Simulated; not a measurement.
A stack in vacuum: TiSe2 (1×1) on PtS2 (1×1), started at antiparallel, no shift (PtS2 octahedral (1T); TiSe2 octahedral (1T); facing Se atop S, which symmetry holds and which is mostly a maximum against sliding; layers strained to one cell).

All values below come from PBE+D3(BJ) (plane waves to 420 eV, PAW). Spin–orbit coupling is left out; the runs are not spin-polarised. Its k-point mesh 15×15×1, Fermi–Dirac width 0.05 eV. A dipole correction is on.

Question: Predict its spacing, binding and band alignment.

Answer: 
* **gap between facing atomic planes**: 3.48 Å
* **step of the vacuum level across the stack (top less bottom)**: +0.21 eV
* **in-plane strain of TiSe2 against the same sheet relaxed alone**: +1.7 %
* **interaction energy of the frozen layers**: -18.8 meV/Å²
* **interaction energy without the D3 term at this geometry**: +3.5 meV/Å²
* **work functions of the lower and upper faces**: 5.17 and 5.38 eV
* **electron and hole barriers of PtS2, by shifting the isolated sheet's edges rigidly with the potential inside it**: 0.67 and 1.20 eV
* **work function of the TiSe2 layer alone, frozen as in the stack, on the side that faces PtS2 there**: 5.32 eV
* **electron barrier by the Schottky–Mott rule, from the layers frozen as in the stack**: 0.83 eV
